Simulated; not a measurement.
rock salt LiBr, (001) cell, strained to NaCl (held in plane at the lattice of NaCl): strain +3.40 and +3.40 % in plane, -2.51 % along the normal after relaxing.

```
CELL_PARAMETERS angstrom
      4.02854     0.00000     0.00000
      0.00000     4.02854     0.00000
      0.00000     0.00000     5.37187
ATOMIC_POSITIONS crystal
  Li 0.00000 0.00000 0.00000
  Br 0.50000 0.50000 0.00000
  Li 0.50000 0.50000 0.50000
  Br 0.00000 0.00000 0.50000
```

Methods: PBE (plane waves to 420 eV, PAW); PBE with spin-orbit coupling (plane waves to 420 eV, PAW); HSE06 (plane waves to 420 eV, PAW). Geometries and values that name no level are of the first. Values not marked SOC have no spin–orbit coupling; PBE gaps are too small against experiment. Its k-point mesh 8×8×6, Fermi–Dirac width 0.01 eV. HSE06 ran on meshes of its own (5×5×4); its edges and gaps are taken over the mesh and over extra points off it, mostly where PBE has its edges.

All levels ran on one geometry.

```json
[
 {"level": "PBE", "mesh": "8×8×6", "gap (eV)": "4.70", "valence edge over the mean potential (eV)": "0.47", "conduction edge (eV)": "5.17"},
 {"level": "HSE06", "mesh": "5×5×4", "gap (eV)": "5.90", "valence edge over the mean potential (eV)": "-0.37", "conduction edge (eV)": "5.53"},
 {"level": "PBE+SOC", "mesh": "8×8×6", "gap (eV)": "4.52", "valence edge over the mean potential (eV)": "0.65", "conduction edge (eV)": "5.17"}
]
```
